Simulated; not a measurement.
## Amorphous carbon (C64)

It comes from a melt-quench run on a machine-learned potential (CHGNet), relaxed afterwards by DFT. The hot cell started wider than the set density and was brought back towards it in steps. It is the lowest in DFT energy of 2 quenches. It is a model cell: composition and starting density were chosen by hand, and all elements were melted together. No dispersion term was used. It was annealed in between by ab initio MD, 161 steps of 1.0 fs from 2475 K.

Method: PBE, scalar-relativistic without spin-orbit coupling (plane waves to 420 eV, PAW). Geometry, pressure, stress and energy are those of the PBE run. Its sampling: a 2×2×2 Γ-centred mesh; Fermi-Dirac width 0.01 eV; collinear spin, started from moments on atoms (at the end a net moment of 0.2 μB, with unpaired spins of both signs, a broken-symmetry state; no other order was tried). In the spin-polarised cell the level spacing at the Fermi energy can part levels of unlike spin. The levels at the Fermi energy are partly filled. A closed spacing in one fast-quenched cell at PBE doesn't show the material to be a metal.

```yaml
number_of_atoms_in_the_cell: 64
Density (held, not predicted): 2.14 g/cm³
volume_per_atom: 9.32 Å³
Pressure on a 2×2×2 Γ-centred mesh: 8.34 GPa
Largest force and stress component on that mesh (the relaxation ran on one k-point at (1/4, 1/4, 1/4)): 0.38 eV/Å and 10.8 GPa
Energy relative to graphite (lowest mix at this level among the phases computed, not always the ambient ones): 0.628 eV/atom
Level spacing at the Fermi energy on a 2×2×2 Γ-centred mesh (PBE): within the smearing (under twice its width)
net_moment: 0.23 μB (unpaired spins of both signs, a broken-symmetry state)
```

Bonds are counted up to C-C 1.74 Å.

- Mean coordination of C: 3.03 (2 with 2, 58 with 3, 4 with 4)
- Mean C-C bond: 1.434 Å (spread 0.057 Å, 97 counted)
- Bond angle at C: mean 118.2°, spread 10.7°

Its density started from a set value of 2.14 g/cm³. The quench (nominally 410 K/ps over its main leg) was far faster than any real one, so the model tends to hold more defects than a real film. One small periodic cell is one sample of the glass; other quenches scatter about these values. The volume was held where the preparation left it, at a PBE pressure of 8.3 GPa. Stress components on the final sampling reach 10.8 GPa. On a 2×2×2 Γ-centred mesh force components of up to 0.38 eV/Å stay, since the relaxation ran on one k-point at (1/4, 1/4, 1/4).
